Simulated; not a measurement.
The parent structure is CsPbBr3 in the cubic perovskite structure (space group Pm-3m, No. 221; a = 5.770 Å). Axes: x, y, z lie along the cube axes.

Level of theory: Kohn–Sham DFT with the LDA functional, run with PAW and 420 eV plane waves, scalar-relativistic without spin-orbit coupling.

Before the change:

The shortest interatomic distance comes out as 2.885 Å.

It is then changed as follows: a pure shear with ε_xy = ε_yx = 0.0133, atoms relaxed at fixed cell.

Question: Estimate the effect on the energy relative to the base, stress and shortest interatomic distance.

Answer: The energy rises by 0.3 meV/atom; the stress (xx, yy, zz, yz, xz, xy; compression positive) comes out as (0.00, 0.00, 0.00, 0.00, 0.00, -0.10) GPa; the shortest interatomic distance is still 2.885 Å.

The base cell was relaxed to zero pressure; only the sheared cell carries an imposed strain. No phonon test of stability was made. Many cubic perovskites are stable only at high temperature; tilts and polar distortions were not tested. This is not the structure that CsPbBr3 has at room temperature and ambient pressure.
